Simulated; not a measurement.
NaH (rock salt), cell Na32H32, at 150 K and a fixed volume of 14.53 Å³/atom (total pressure -0.1 GPa in the classical run, on this k-sampling). Calculation: PBE (plane waves, PAW). k-points: Γ only. The nuclei were sampled twice by Langevin dynamics: as classical particles (3.0 ps), and as quantum particles by path-integral MD with a ring of 10 beads (0.8 ps). The classical run's thermal shifts were scaled from its mean of 148 K to the target. k_BT = 12.9 meV.

Question: Are classical nuclei good enough here for the energy, the pressure and the atoms' spread?

Answer: The quantum kinetic energy is 2.24 times 3k_BT/2; the total energy differs by +47 ± 0 meV/atom and the pressure by +0.57 ± 0.01 GPa. U_iso of H goes from 0.0094 Å² to 0.026 Å²; U_iso of Na goes from 0.0080 Å² to 0.0090 Å². Classical nuclei miss much here.
